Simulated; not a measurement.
```yaml
crystal:
  lattice:
    - [4.73939, 0.00000, 0.00000]
    - [0.00000, 4.73939, 0.00000]
    - [0.00000, 0.00000, 59.37555]
  atoms:
    - { symbol: Na, position: [0.00000, 0.00000, 0.99851] }
    - { symbol: I, position: [0.50000, 0.50000, 0.00071] }
    - { symbol: Na, position: [0.50000, 0.50000, 0.05452] }
    - { symbol: I, position: [0.00000, 0.00000, 0.05377] }
    - { symbol: Na, position: [0.00000, 0.00000, 0.10817] }
    - { symbol: I, position: [0.50000, 0.50000, 0.10845] }
    - { symbol: Na, position: [0.50000, 0.50000, 0.16264] }
    - { symbol: I, position: [0.00000, 0.00000, 0.16251] }
    - { symbol: Na, position: [0.00000, 0.00000, 0.21674] }
    - { symbol: I, position: [0.50000, 0.50000, 0.21688] }
    - { symbol: Na, position: [0.50000, 0.50000, 0.27122] }
    - { symbol: I, position: [0.00000, 0.00000, 0.27094] }
    - { symbol: Na, position: [0.00000, 0.00000, 0.32487] }
    - { symbol: I, position: [0.50000, 0.50000, 0.32562] }
    - { symbol: Na, position: [0.50000, 0.50000, 0.38088] }
    - { symbol: I, position: [0.00000, 0.00000, 0.37867] }
    - { symbol: K, position: [0.00000, 0.00000, 0.43647] }
    - { symbol: Br, position: [0.50000, 0.50000, 0.43430] }
    - { symbol: K, position: [0.50000, 0.50000, 0.49161] }
    - { symbol: Br, position: [0.00000, 0.00000, 0.49226] }
    - { symbol: K, position: [0.00000, 0.00000, 0.54855] }
    - { symbol: Br, position: [0.50000, 0.50000, 0.54836] }
    - { symbol: K, position: [0.50000, 0.50000, 0.60491] }
    - { symbol: Br, position: [0.00000, 0.00000, 0.60498] }
    - { symbol: K, position: [0.00000, 0.00000, 0.66146] }
    - { symbol: Br, position: [0.50000, 0.50000, 0.66143] }
    - { symbol: K, position: [0.50000, 0.50000, 0.71793] }
    - { symbol: Br, position: [0.00000, 0.00000, 0.71796] }
    - { symbol: K, position: [0.00000, 0.00000, 0.77447] }
    - { symbol: Br, position: [0.50000, 0.50000, 0.77441] }
    - { symbol: K, position: [0.50000, 0.50000, 0.83084] }
    - { symbol: Br, position: [0.00000, 0.00000, 0.83103] }
    - { symbol: K, position: [0.00000, 0.00000, 0.88778] }
    - { symbol: Br, position: [0.50000, 0.50000, 0.88713] }
    - { symbol: K, position: [0.50000, 0.50000, 0.94292] }
    - { symbol: Br, position: [0.00000, 0.00000, 0.94509] }
```

Levels used, each named beside its values: PBE (plane waves to 420 eV, PAW); r2SCAN (plane waves to 500 eV, PAW); HSE06 (plane waves to 420 eV, PAW). Geometries and values that name no level are of the first. Scalar-relativistic, without spin–orbit coupling; PBE gaps are too small against experiment; with elements this heavy it can move edges by tenths of an eV. Its k-point mesh 5×5×1, Fermi–Dirac width 0.01 eV. HSE06 ran on meshes of its own (4×4×3); its edges and gaps are taken over the mesh and over extra points off it, mostly where PBE has its edges.

Task: This cell holds two materials in layers. Name them, and give its gap and band alignment.

Result: A (001) superlattice of 8 layers of NaI and 10 of KBr (both in the rock salt type), in-plane lattice that of KBr; the cell holds Na8I8K10Br10. Offsets are the edge of KBr less that of NaI.
* **strain of bulk NaI held on this lattice, in plane and along the normal**: +2.64 %, then -1.36 %
* **PBE gap of the superlattice over the mesh and listed points off it**: 3.33 eV
* **r2SCAN gap of the superlattice over the mesh and listed points off it**: 3.91 eV
* **valence offset, KBr less NaI (PBE)**: -1.02 eV
* **conduction offset, KBr less NaI (PBE)**: -0.18 eV
* **alignment (PBE)**: type II (staggered)
* **valence offset, KBr less NaI (HSE06 edges on the PBE line-up)**: -1.19 eV
* **conduction offset, KBr less NaI (HSE06 edges on the PBE line-up)**: -0.20 eV
* **alignment (HSE06 edges on the PBE line-up)**: type II (staggered)
* **valence offset (r2SCAN)**: -1.09 eV
* **conduction offset (r2SCAN)**: -0.37 eV
* **alignment (r2SCAN)**: type II (staggered)
